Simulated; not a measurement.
## SrTe: response to strain

Start from SrTe in the rock salt structure (space group Fm-3m, No. 225; a = 6.719 Å). Axes: x, y, z lie along the cube axes.

Strains are applied to the cell and any free atomic positions relax; under biaxial strain the out-of-plane vector relaxes too.

Method: PBE/PAW, without spin-orbit coupling.

```json
[
 {"biaxial strain, plane normal [111], relaxed out of plane (%)": "0", "out-of-plane strain (%)": "0.00"},
 {"biaxial strain, plane normal [111], relaxed out of plane (%)": "0.42", "out-of-plane strain (%)": "-0.38"},
 {"biaxial strain, plane normal [111], relaxed out of plane (%)": "0.83", "out-of-plane strain (%)": "-0.73"},
 {"biaxial strain, plane normal [111], relaxed out of plane (%)": "1.25", "out-of-plane strain (%)": "-1.10"},
 {"biaxial strain, plane normal [111], relaxed out of plane (%)": "1.67", "out-of-plane strain (%)": "?"},
 {"biaxial strain, plane normal [111], relaxed out of plane (%)": "2.08", "out-of-plane strain (%)": "-1.83"},
 {"biaxial strain, plane normal [111], relaxed out of plane (%)": "2.5", "out-of-plane strain (%)": "-2.20"}
]
```

Fit ε⊥ = −νε + γε² (strains in %) to the rows shown and predict the withheld row.

Least squares on the printed values gives ν = 0.88 (the biaxial Poisson response) and γ = 0.002 (largest residual 0.01 %); this predicts -1.47 %, and the run gives -1.47 %, in agreement.

Whether these cells are dynamically stable was not tested.
